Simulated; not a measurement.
Consider a (0001) superlattice of 6 layers of InP and 6 of InAs (both in the wurtzite type), in-plane lattice that of InP; the cell holds In12P6As6 (InP and InAs held in this type, which need not be the stable form).

Calculation: PBE (plane waves to 420 eV, PAW). No spin–orbit coupling; PBE gaps are too small against experiment. Its k-point mesh 9×9×1, Fermi–Dirac width 0.01 eV.

Q: Predict its period and gap.

A: 
- period: 42.66 Å
- in-plane lattice vector: 4.207 Å
- strain of bulk InAs held on this lattice, in plane and along the normal: -3.64 %, then +2.02 %
- PBE gap of the superlattice over the mesh and listed points off it: under 0.05 eV
